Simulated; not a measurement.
# A computed series for HfSiO4: element substitutions

Consider HfSiO$_{4}$ (space group I4_1/amd, No. 141).

```yaml
crystal:
  lattice:
    - [-3.29093, 3.29093, 2.98576]
    - [3.29093, -3.29093, 2.98576]
    - [3.29093, 3.29093, -2.98576]
  atoms:
    - { symbol: O, position: [0.13525, 0.31988, 0.81538] }
    - { symbol: O, position: [0.61475, 0.93012, 0.68462] }
    - { symbol: O, position: [0.24550, 0.93012, 0.31538] }
    - { symbol: O, position: [0.50450, 0.31988, 0.18462] }
    - { symbol: O, position: [0.68012, 0.86475, 0.18462] }
    - { symbol: O, position: [0.06988, 0.75450, 0.68462] }
    - { symbol: O, position: [0.06988, 0.38525, 0.31538] }
    - { symbol: O, position: [0.68012, 0.49550, 0.81538] }
    - { symbol: Si, position: [0.50000, 0.50000, 0.00000] }
    - { symbol: Si, position: [0.25000, 0.75000, 0.50000] }
    - { symbol: Hf, position: [0.75000, 0.25000, 0.50000] }
    - { symbol: Hf, position: [0.00000, 0.00000, 0.00000] }
```

Each row replaces one element on all its sites; cell and atoms are relaxed.

Method: plane-wave PAW DFT at the r2SCAN level (unnamed code 500 eV), spin-orbit coupling left out.

Notes on the quantities. band gap: an upper bound: an edge found on the path is not a true extremum; the base alone.

```csv
variant,band gap,c/a ratio,lattice parameter a
base,6.01 eV,0.907,6.582 Å
Hf → Zr,5.25 eV,0.904,6.624 Å
Si → Re,zero,1.022,6.601 Å
O → F,zero,1.292,6.466 Å
```

Spin-orbit coupling, missing from the scalar runs, can matter with Hf. Stability against distortions was not tested. As relaxed here, HfReO4 and HfSiF4 are hypothetical phases, not in the database extracts checked. No Hubbard U is applied, and correlation can decide whether such a compound is a metal. The final runs are not spin-polarised, yet Re in HfReO4 is left with three d electrons and may well carry a moment, which could open a gap and change the cell. HfSiF4 changed shape or symmetry markedly on relaxing and may have left the parent's structure type. HfSiF4 has a high density of states at the Fermi level and may be magnetic at this level. A zero or small gap of HfSiF4 can be the functional's error rather than a property of the material.
